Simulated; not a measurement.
## Response to strain in V2O3

The parent structure is V₂O₃ in the corundum structure (space group R-3c, No. 167; ferromagnetic).

```
CELL_PARAMETERS angstrom
      2.38759     1.37848     4.74463
     -2.38759     1.37848     4.74463
      0.00000    -2.75696     4.74463
ATOMIC_POSITIONS crystal
  V  0.66029 0.66029 0.66029
  V  0.83971 0.83971 0.83971
  V  0.33971 0.33971 0.33971
  V  0.16029 0.16029 0.16029
  O  0.42431 0.07569 0.75000
  O  0.57569 0.92431 0.25000
  O  0.92431 0.25000 0.57569
  O  0.07569 0.75000 0.42431
  O  0.75000 0.42431 0.07569
  O  0.25000 0.57569 0.92431
```

Cartesian axes are those of the cell as printed.

Strains are applied to the cell and any free atomic positions relax; under biaxial strain the out-of-plane vector relaxes too.

Calculations: PBEsol (PAW; 420 eV plane waves; spin-orbit coupling left out), earlier PAW set.

Candidates:
(a) biaxial strain +1.19 %, plane normal [001], relaxed out of plane
(b) strain tensor (xx, yy, zz, yz, xz, xy) = (−1.30, +0.56, −1.33, +0.34, +0.34, −0.18) %
(c) isotropic strain −0.76 %
(d) uniaxial strain ε_xx = +1.17 %

Notes on the quantities. energy relative to the base: free energy F.

Problem. Order them by energy relative to the base, lowest first.

Solution. (d) uniaxial strain ε_xx = +1.17 % (+1.4 meV/atom), (a) biaxial strain +1.19 %, plane normal [001], relaxed out of plane (+2.6 meV/atom), (c) isotropic strain −0.76 % (+4.0 meV/atom), (b) strain tensor (xx, yy, zz, yz, xz, xy) = (−1.30, +0.56, −1.33, +0.34, +0.34, −0.18) % (+5.6 meV/atom)

The magnetic state is the one reached from the starting moments; the real material's order can differ, and small cells can't hold many antiferromagnetic ones. Without a gap, meshes like the base's 12×12×12 leave anisotropic stresses uncertain by several tenths of a GPa, and small strain energies with them. Stability against distortions was not tested. No Hubbard U is applied, and correlation can decide whether such a compound is a metal. The base started in P-1 and relaxed to R-3c at this level.
